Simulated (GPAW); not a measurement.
A self-consistent single point of Li₂O (Fm-3m, 3 atoms in the cell) with GPAW.

Computed with PBE, real-space grid, GPAW PAW datasets PBE (gpaw-data 1.0.1) (GPAW).

```yaml
crystal:
  lattice:
    - [0.00000, 2.32686, 2.32686]
    - [2.32686, 0.00000, 2.32686]
    - [2.32686, 2.32686, 0.00000]
  atoms:
    - { symbol: Li, position: [0.75000, 0.75000, 0.75000] }
    - { symbol: Li, position: [0.25000, 0.25000, 0.25000] }
    - { symbol: O, position: [0.00000, 0.00000, 0.00000] }
```

Reference input (self-consistent single point, DFT PBE, real-space grid, GPAW PAW datasets PBE (gpaw-data 1.0.1)): mode = fd; h = 0.18 Å; xc = PBE; kpts = 8 8 8; mesh shift (steps) = 0 0 0; occupations.name = fermi-dirac; occupations.width = 0 eV; nbands = -4; convergence.bands = -2; symmetry.symmorphic = false; symmetry.tolerance = 0.0005; maxiter = 100. This run's input differs from it in these lines:

```diff
@@ -13,3 +13,3 @@
 calc = GPAW(mode='fd',
-            h=0.18,
+            h=0.215,
             xc='PBE',
```

Output, abridged:

```
     iter     time        total  log10-change:
                         energy   eigst   dens
iter:   1 --:--:--   -16.431472   +1.07
iter:   2 --:--:--   -16.128516   +0.18  -0.76
iter:   3 --:--:--   -15.406772   -0.17  -0.81
iter:   4 --:--:--   -15.378936   -0.53  -1.06
iter:   5 --:--:--   -15.363499   -1.15  -1.24
iter:   6 --:--:--   -15.364696   -1.83  -1.99
iter:   7 --:--:--   -15.364782c  -2.38  -2.19
iter:   8 --:--:--   -15.364022c  -2.86  -2.16
iter:   9 --:--:--   -15.363554c  -2.78  -2.16
iter:  10 --:--:--   -15.363550c  -3.75  -3.49
iter:  11 --:--:--   -15.363548c  -3.91  -3.05
iter:  12 --:--:--   -15.363546c  -4.37  -3.61
iter:  13 --:--:--   -15.363542c  -4.58  -3.79
iter:  14 --:--:--   -15.363540c  -4.89  -4.32c
iter:  15 --:--:--   -15.363540c  -5.17  -4.64c
iter:  16 --:--:--   -15.363541c  -5.50  -4.72c
iter:  17 --:--:--   -15.363542c  -5.75  -4.78c
iter:  18 --:--:--   -15.363542c  -5.97  -4.82c
iter:  19 --:--:--   -15.363542c  -6.21  -4.90c
iter:  20 --:--:--   -15.363542c  -6.49  -4.93c
iter:  21 --:--:--   -15.363541c  -6.71  -4.95c
iter:  22 --:--:--   -15.363541c  -6.97  -5.18c
iter:  23 --:--:--   -15.363541c  -7.24  -5.22c
iter:  24 --:--:--   -15.363541c  -7.46c -5.29c
Converged after 24 iterations.

Dipole moment: (-2.200325, -2.200325, -2.200325) |e|*Ang

Energy contributions relative to reference atoms: (reference = -2446.427942)

Kinetic:        +20.886726
Potential:      -21.249181
External:        +0.000000
XC:             -16.437211
Entropy (-ST):   +0.000000
Local:           +1.436124
SIC:             +0.000000
--------------------------
Free energy:    -15.363541
Extrapolated:   -15.363541

Showing only first 2 kpts
 Kpt  Band  Eigenvalues  Occupancy
  0     2      1.18099    2.00000
  0     3      1.23417    2.00000
  0     4      6.38113    0.00000
  0     5     13.04926    0.00000

  1     2      0.96081    2.00000
  1     3      0.99741    2.00000
  1     4      6.84848    0.00000
  1     5     13.17484    0.00000

Fermi level: 3.70253

Gap: 4.937 eV
Transition (v -> c):
  (s=0, k=0, n=3, [0.00, 0.00, 0.00]) -> (s=0, k=24, n=4, [0.50, 0.50, 0.00])
Direct/indirect transitions are different
Direct gap: 5.147 eV
Transition at: (s=0, k=0, n=3, [0.00, 0.00, 0.00])
Energy (eV): -15.363541

Forces in eV/Ang:
  0 Li   -0.00000    0.00000    0.00000
  1 Li    0.00000   -0.00000    0.00000
  2 O     0.00000    0.00000    0.00000
```

The run converged in 24 iterations. Against the reference run the free energy drops by 243 meV/atom and the gap on the mesh goes from 4.918 to 4.937 eV. The drop is a discretisation error of the coarser grid, not a better energy: the number of grid points is rounded, so the cell goes from 16 to 12 points along each axis (spacing 0.168 to 0.224 Å), a larger step than the two values of h suggest.

The starting cell comes from a database of computed structures (which also holds hypothetical and non-ambient phases and stackings), without a prior relaxation at this level.
